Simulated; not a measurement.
Take Ti in the hcp (Mg type) structure (space group P6_3/mmc, No. 194; a = 2.9398 Å, c = 4.6540 Å; relaxed with 0.1 eV smearing) as the base. Axes: x lies along a and z along c of the hexagonal cell.

Method: PBE/PAW, no spin-orbit coupling.

Perturbation: uniaxial strain ε_xx = −3.00 %, all other strain components held at zero; the atoms relax in the strained cell.

How does this affect the largest internal atomic displacement and stress?

The largest internal atomic displacement amounts to 0.034 Å; the stress (xx, yy, zz, yz, xz, xy; compression positive) is (5.3, 2.9, 2.3, 0.0, 0.0, 0.0) GPa.

Stability against distortions was not tested. All final runs are without spin polarisation.
